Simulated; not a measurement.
Base system: ZrS2 in the CdI2 type structure (space group P-3m1, No. 164; a = 3.635 Å, c = 5.720 Å; layered, stacked along the Cartesian z axis). Axes: x lies along a and z along c of the hexagonal cell.

Calculations: plane-wave PAW DFT at the PBE-D3(BJ) level (unnamed code 420 eV), no spin-orbit coupling.

Base values:

```
Item                                   Value
---------------------  ---------------------
Valence-band top at Γ  0.00, -0.24, -0.24 eV
```

The change: the cell is compressed by 2.50 % along x with no lateral relaxation; the atoms relax in the strained cell.

Question: Predict the new largest internal atomic displacement and valence-band top at Γ.

Answer: The largest internal atomic displacement is 0.024 Å; the valence-band top at Γ (three highest levels, from the VBM) goes from 0.00, -0.24, -0.24 eV to 0.00, -0.09, -0.25 eV.

The levels and masses belong to the bands next to the band gap. Whether these cells are dynamically stable was not tested.
